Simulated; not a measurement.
Start from Mo in the bcc (W type) structure (space group Im-3m, No. 229; a = 3.161 Å; relaxed with 0.1 eV smearing). Axes: x, y, z lie along the cube axes.

Computed with PBE/PAW, without spin-orbit coupling.

Base values:

```
Item                               Result
-----------------------------  ----------
Shortest interatomic distance  5.173 bohr
```

Perturbation: biaxial strain −1.25 %, plane normal [111], relaxed out of plane (Cartesian); in-plane vectors clamped, the third vector and the atoms free.

Task: What happens to the energy relative to the base and shortest interatomic distance?

Result: The energy rises by 6.2 meV/atom; the shortest interatomic distance decreases by 0.050 bohr to 5.123 bohr.

Whether these cells are dynamically stable was not tested. All final runs are without spin polarisation.
